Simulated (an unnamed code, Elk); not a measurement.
An Elk input for a self-consistent single point of TiCo (Pm-3m, 2 atoms in the cell) (DFT, PBE, all-electron FP-LAPW, Elk's shipped species files, APW+lo basis with extra local orbitals):

```
tasks
  0

xctype
  20

spinpol
  .true.

reducebf
  0.7

tforce
  .true.

rgkmax
  7.5

gmaxvr
  18.0

lmaxapw
  10

lmaxo
  8

nxlo
  2

lorbcnd
  .true.

lradstp
  2

nrmtscf
  2.0

rmtscf
  0.95

lmaxi
  4

nempty
  10

stype
  0

swidth
  0.00367493

maxscl
  100

avec
    5.5842427435    0.0000000000    0.0000000000
    0.0000000000    5.5842427435    0.0000000000
    0.0000000000    0.0000000000    5.5842427435

sppath
  './'

atoms
  2
  'Ti.in'
  1
  0.0000000000  0.0000000000  0.0000000000    0.0 0.0 -1.0
  'Co.in'
  1
  0.5000000000  0.5000000000  0.5000000000    0.0 0.0 -3.0

ngridk
  8 8 8
```

**Question.** Translate this input to the unnamed code.

**Answer.** This is the input that was run; spellings and numerical settings could be chosen otherwise.

Unnamed-code input:
```yaml
crystal:
  lattice:
    - [2.955054, 0.000000, 0.000000]
    - [0.000000, 2.955054, 0.000000]
    - [0.000000, 0.000000, 2.955054]
  atoms:
    - { symbol: Ti, position: [0.000000, 0.000000, 0.000000], spin: 1.0 }
    - { symbol: Co, position: [0.500000, 0.500000, 0.500000], spin: 3.0 }
basis:
  ecutwfc: 420.0 eV
kpoints:
  mp_grid: { grid: [8, 8, 8] }
hamiltonian:
  xc: pbe
  pseudopotentials: { paw: { folder: ./paw }, kind: paw }
magnetization:
  spin_polarized: true
scf:
  occupations: { method: gaussian, width: 0.1 eV }
output:
  forces: true
  eigenvalues: true
  stress: true
```

Basis settings and potentials, where a program has them, do not carry over. This input uses DFT, PBE, plane waves, PAW files. Both were run: size of the net moment 0.46 μB/atom in Elk and 0.46 in the unnamed code.

On Elk: the starting cell comes from a database of computed structures (which also holds hypothetical and non-ambient phases and stackings), without a prior relaxation at this level. Its lattice was rescaled by a random factor within 2.5 % of one. With one magnetic atom in the cell only a parallel order is possible. Values depend on the basis (sphere radii, cutoffs, local orbitals), which need not be converged.

On the unnamed code: the starting cell comes from a database of computed structures (which also holds hypothetical and non-ambient phases and stackings), without a prior relaxation at this level. Its lattice was rescaled by a random factor within 2.5 % of one. With one magnetic atom in the cell only a parallel order is possible. With a pressure of about 6 GPa the cell is away from its equilibrium volume at this level.
